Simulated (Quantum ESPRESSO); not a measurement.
A self-consistent single point of Hf2P2O9 (Cmce, 26 atoms in the cell) with Quantum ESPRESSO

Level of theory: LDA (PZ), GBRV 1.5 ultrasoft (LDA) pseudopotentials (plane waves; Quantum ESPRESSO).

Input as run:

```fortran
&control
    calculation = 'scf'
    prefix = 'Hf2P2O9'
    outdir = './out'
    pseudo_dir = './'
    tprnfor = .true.
    tstress = .true.
/
&system
    ibrav = 0
    celldm(1) = 10.245948478
    nat = 26
    ntyp = 3
    ecutwfc = 40
    ecutrho = 320
    occupations = 'smearing'
    smearing = 'fermi-dirac'
    degauss = 0.0036749
/
&electrons
    conv_thr = 1e-10
/
ATOMIC_SPECIES
Hf   178.4900  hf_lda_v1.uspp.F.UPF
P     30.9738  p_lda_v1.5.uspp.F.UPF
O     15.9990  o_lda_v1.2.uspp.F.UPF
CELL_PARAMETERS alat
   0.606249912    -0.795274195     0.000000000
   0.606249912     0.795274195     0.000000000
   0.000000000     0.000000000     2.179769285
ATOMIC_POSITIONS bohr
Hf    6.211605361    4.790571125   12.553384436
Hf    6.211605361   -4.790571125    9.780419357
Hf    6.211605361    3.357767297    1.386482539
Hf    6.211605361   -3.357767297   20.947321254
P     6.211605361    6.415675741   19.040237748
P     6.211605361   -6.415675741    3.293566045
P     6.211605361    1.732662682    7.873335851
P     6.211605361   -1.732662682   14.460467942
O     4.018908668   -5.034369411    1.897033294
O     8.404302053    5.034369411   20.436770499
O     8.404302053   -3.113969012   13.063935191
O     4.018908668    3.113969012    9.269868602
O     4.018908668    5.034369411   20.436770499
O     8.404302053   -5.034369411    1.897033294
O     8.404302053    3.113969012    9.269868602
O     4.018908668   -3.113969012   13.063935191
O     6.211605361    0.000000000    0.000000000
O     0.000000000    0.000000000   11.166901897
O     6.211605361   -5.901352619    6.083281477
O     6.211605361    5.901352619   16.250522316
O     6.211605361   -2.246985803   17.250183374
O     6.211605361    2.246985803    5.083620419
O     6.211605361   -1.051624557    8.418504002
O     6.211605361    1.051624557   13.915299791
O     6.211605361   -7.096713866   19.585405898
O     6.211605361    7.096713866    2.748397895
K_POINTS automatic
3 3 2  0 0 0
```

Log, with long lists cut:

```
     Message from routine setup:
     using ibrav=0 with symmetry is DISCOURAGED, use correct ibrav instead
     G-vector sticks info
     --------------------
     sticks:   dense  smooth     PW     G-vecs:    dense   smooth      PW
     Sum        2581    1281    357               218491    77269   11431

     bravais-lattice index     =            0
     lattice parameter (alat)  =      10.2459  a.u.
     unit-cell volume          =    2260.8180 (a.u.)^3
     number of atoms/cell      =           26
     number of atomic types    =            3
     number of electrons       =       176.00
     number of Kohn-Sham states=          106
     kinetic-energy cutoff     =      40.0000  Ry
     charge density cutoff     =     320.0000  Ry
     scf convergence threshold =      1.0E-10
     mixing beta               =       0.7000
     number of iterations used =            8  plain     mixing
     Exchange-correlation= SLA  PZ   NOGX NOGC
                           (   1   1   0   0   0   0   0)

     crystal axes: (cart. coord. in units of alat)
               a(1) = (   0.606250  -0.795274   0.000000 )
               a(2) = (   0.606250   0.795274   0.000000 )
               a(3) = (   0.000000   0.000000   2.179769 )

     reciprocal axes: (cart. coord. in units 2 pi/alat)
               b(1) = (  0.824742 -0.628714  0.000000 )
               b(2) = (  0.824742  0.628714 -0.000000 )
               b(3) = ( -0.000000  0.000000  0.458764 )

     ./hf_lda_v1.uspp.F.UPF
     Pseudo is Ultrasoft + core correction, Zval = 12.0
     Using radial grid of  921 points,  8 beta functions with:
     Q(r) pseudized with  6 coefficients,  rinner =    1.200   1.200   1.200
                                                       1.200   1.200   1.200
                                                       1.200

     ./p_lda_v1.5.uspp.F.UPF
     Pseudo is Ultrasoft + core correction, Zval =  5.0
   [... lines left out ...]
        24        O      tau(  24) = (   0.6062499   0.1026381   1.3581271  )
        25        O      tau(  25) = (   0.6062499  -0.6926361   1.9115269  )
        26        O      tau(  26) = (   0.6062499   0.6926361   0.2682424  )

     number of k points=     8  Fermi-Dirac smearing, width (Ry)=  0.0037
                       cart. coord. in units 2pi/alat
        k(    1) = (   0.0000000   0.0000000   0.0000000), wk =   0.1111111
        k(    2) = (   0.0000000   0.0000000  -0.2293821), wk =   0.1111111
        k(    3) = (   0.2749141   0.2095713   0.0000000), wk =   0.4444444
        k(    4) = (   0.2749141   0.2095713  -0.2293821), wk =   0.4444444
        k(    5) = (   0.5498283   0.0000000   0.0000000), wk =   0.2222222
        k(    6) = (   0.5498283   0.0000000  -0.2293821), wk =   0.2222222
        k(    7) = (  -0.0000000  -0.4191426   0.0000000), wk =   0.2222222
        k(    8) = (  -0.0000000  -0.4191426  -0.2293821), wk =   0.2222222

     Dense  grid:   218491 G-vectors     FFT dimensions: (  60,  60, 128)

     Smooth grid:    77269 G-vectors     FFT dimensions: (  48,  48,  90)

     Initial potential from superposition of free atoms

     starting charge     167.9994, renormalised to     176.0000

     negative rho (up, down):  4.458E-01 0.000E+00
     Self-consistent Calculation

     iteration #  1     ecut=    40.00 Ry     beta= 0.70
     Davidson diagonalization with overlap
     ethr =  1.00E-02,  avg # of iterations =  3.5

     negative rho (up, down):  4.411E-01 0.000E+00

     total energy              =   -1278.51674318 Ry
     estimated scf accuracy    <       5.36688167 Ry

     iteration #  2     ecut=    40.00 Ry     beta= 0.70
     Davidson diagonalization with overlap
     ethr =  3.05E-03,  avg # of iterations =  4.8

     negative rho (up, down):  4.434E-01 0.000E+00

     total energy              =   -1279.00826867 Ry
     estimated scf accuracy    <       7.24300176 Ry

     iteration #  3     ecut=    40.00 Ry     beta= 0.70
     Davidson diagonalization with overlap
     ethr =  3.05E-03,  avg # of iterations =  3.0

     negative rho (up, down):  4.473E-01 0.000E+00

     total energy              =   -1280.61898566 Ry
     estimated scf accuracy    <       0.88635612 Ry

   [... 8 blocks of this kind left out ...]

     iteration # 12     ecut=    40.00 Ry     beta= 0.70
     Davidson diagonalization with overlap
     ethr =  1.21E-11,  avg # of iterations =  2.4

     negative rho (up, down):  4.541E-01 0.000E+00

     total energy              =   -1280.76213386 Ry
     estimated scf accuracy    <          4.0E-09 Ry

     iteration # 13     ecut=    40.00 Ry     beta= 0.70
     Davidson diagonalization with overlap
     ethr =  2.26E-12,  avg # of iterations =  4.0

     negative rho (up, down):  4.541E-01 0.000E+00
     End of self-consistent calculation

          k = 0.0000 0.0000 0.0000 (  9713 PWs)   bands (ev):

   -55.2307 -55.2307 -55.2267 -55.2267 -24.1148 -24.1145 -24.0985 -24.0975
   -24.0888 -24.0834 -24.0803 -24.0790 -23.9725 -23.9722 -23.9489 -23.9486
   -15.6762 -15.4313 -15.3009 -15.2938 -13.1426 -12.9733 -12.8677 -12.7511
   -12.5220 -12.5043 -12.4999 -12.4861 -12.4639 -12.4619 -12.4372 -12.3938
    -9.9200  -9.9052  -3.8943  -3.6984  -2.9753  -2.8190  -1.5667  -1.4089
    -1.3776  -1.2290  -1.0464  -0.9455  -0.7191  -0.4667  -0.4500  -0.4309
    -0.0635   0.0588   1.0798   1.1202   1.1626   1.2881   1.4783   1.5218
     1.5658   1.5768   1.6380   1.6795   1.8402   2.1532   2.1929   2.4264
     2.5254   2.5987   2.6265   2.7318   3.0251   3.2592   3.3100   3.3555
     3.4433   3.4680   3.5745   3.6000   3.9074   4.0674   4.1147   4.2872
     4.3354   4.4245   4.5041   4.5077   4.5708   4.6013   4.9652   4.9774
    10.1852  10.2399  10.4285  10.5839  10.8239  10.8459  11.2203  11.2286
    11.4952  11.5487  11.6364  11.6473  11.9980  12.1389  12.2160  12.5732
    12.6070  13.0065

          k = 0.0000 0.0000-0.2294 (  9692 PWs)   bands (ev):

   -55.2307 -55.2307 -55.2267 -55.2267 -24.1146 -24.1146 -24.0980 -24.0980
   -24.0862 -24.0862 -24.0794 -24.0794 -23.9723 -23.9723 -23.9487 -23.9487
   -15.5749 -15.5749 -15.2796 -15.2796 -13.0176 -13.0176 -12.8590 -12.8590
   -12.5128 -12.5128 -12.4976 -12.4976 -12.4472 -12.4472 -12.4151 -12.4151
    -9.9124  -9.9124  -3.8167  -3.8167  -2.8526  -2.8526  -1.5268  -1.5268
    -1.2293  -1.2293  -0.9999  -0.9999  -0.7746  -0.7746  -0.3560  -0.3560
     0.0105   0.0105   1.0280   1.0280   1.2230   1.2230   1.3385   1.3385
     1.7398   1.7398   1.9322   1.9322   1.9333   1.9333   2.3696   2.3696
     2.5609   2.5609   2.6310   2.6310   2.9555   2.9555   3.3687   3.3687
     3.4412   3.4412   3.6188   3.6188   3.8960   3.8960   4.2613   4.2613
     4.3944   4.3944   4.4371   4.4371   4.6718   4.6718   4.9814   4.9814
    10.1933  10.1933  10.4768  10.4768  10.9472  10.9472  11.2666  11.2666
    11.5464  11.5464  11.6106  11.6106  12.0971  12.0971  12.1021  12.1021
    12.7148  12.7148
   [... lines left out ...]
     the Fermi energy is     7.7109 ev
!    total energy              =   -1280.76213386 Ry
   [... lines left out ...]

     negative rho (up, down):  4.541E-01 0.000E+00

     Forces acting on atoms (cartesian axes, Ry/au):

     atom    1 type  1   force =     0.00000000   -0.00619859   -0.00164894
     atom    2 type  1   force =     0.00000000    0.00619859    0.00164894
     atom    3 type  1   force =     0.00000000    0.00619859   -0.00164894
     atom    4 type  1   force =     0.00000000   -0.00619859    0.00164894
     atom    5 type  2   force =    -0.00000000   -0.00146433    0.00447177
     atom    6 type  2   force =    -0.00000000    0.00146433   -0.00447177
   [... 15 lines left out ...]
     atom   22 type  3   force =     0.00000000    0.00542142   -0.01963653
     atom   23 type  3   force =     0.00000000   -0.01695755    0.00576635
     atom   24 type  3   force =     0.00000000    0.01695755   -0.00576635
     atom   25 type  3   force =    -0.00000000    0.01695755    0.00576635
     atom   26 type  3   force =    -0.00000000   -0.01695755   -0.00576635

     Total force =     0.072423     Total SCF correction =     0.000029

     negative rho (up, down):  4.541E-01 0.000E+00
          total   stress  (Ry/bohr**3)                   (kbar)     P=      -19.71
  -0.00016396   0.00000000   0.00000000          -24.12        0.00        0.00
   0.00000000  -0.00009026   0.00000000            0.00      -13.28        0.00
   0.00000000   0.00000000  -0.00014770            0.00        0.00      -21.73

   JOB DONE.
```

The run converged in 13 iterations.

The starting cell comes from a database of computed structures (which also holds hypothetical and non-ambient phases and stackings), without a prior relaxation at this level.

Cost on one core of a shared machine: roughly 10 min.
